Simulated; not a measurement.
GaAs under load (space group R3m), the program with r2SCAN with spin-orbit coupling, rigid bands. Condition of this run: uniaxial stress along [111] of -2 GPa (compression positive) (the target of the relaxation). Band gap 0.73 eV, N_c = 2.92e17 cm⁻³ and N_v = 5.03e18 cm⁻³ at 300 K, direction-averaged conductivity masses of 0.0538 mₑ (electrons) and 0.333 mₑ (holes). Take k_BT = 0.02585 eV.

Q: What thermal injection velocity √(2k_BT/πm) limits a ballistic channel?

A: 2.32e7 cm/s for electrons and 9.32e6 cm/s for holes, a ratio of √(m_h/m_e) = 2.49, for dilute carriers and the averaged masses. Under this load holes are heavier along [111] than across it, so their true velocity depends on the channel's direction.

Q: Find the intrinsic carrier density and the intrinsic Fermi level.

A: n_i = √(N_c N_v) exp(−E_g/2k_BT) = 1.21e18 × exp(−14.12) = 8.9e11 cm⁻³. The level lies (k_BT/2) ln(N_v/N_c) = 37 meV from mid-gap (positive towards the conduction band). Each 0.1 eV added to the gap lowers n_i by a factor of 6.9.

Rigid bands with the computed gap, which r2SCAN makes too small for GaAs, so the real n_i is far lower; masses take one relaxation time for all states.
